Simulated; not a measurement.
A computed series for Zr: response to strain

The parent structure is Zr in the hcp (Mg type) structure (space group P6_3/mmc, No. 194; a = 3.244 Å, c = 5.158 Å; relaxed with 0.1 eV smearing). Axes: x lies along a and z along c of the hexagonal cell.

Strains are applied to the cell and any free atomic positions relax.

Method: r2SCAN (PAW; 500 eV plane waves; no SOC).

Candidates:
(a) uniaxial strain ε_zz = −2.50 %
(b) uniaxial strain ε_zz = −0.50 %
(c) uniaxial strain ε_zz = −1.50 %
(d) uniaxial strain ε_zz = −2.00 %

Notes on the quantities. energy relative to the base: free energy F.

Task: Order them by energy relative to the base, highest first.

Result: (a) uniaxial strain ε_zz = −2.50 % (+8.1 meV/atom), (d) uniaxial strain ε_zz = −2.00 % (+5.2 meV/atom), (c) uniaxial strain ε_zz = −1.50 % (+2.9 meV/atom), (b) uniaxial strain ε_zz = −0.50 % (+0.3 meV/atom)

Stability against distortions was not tested. The final runs are not spin-polarised.
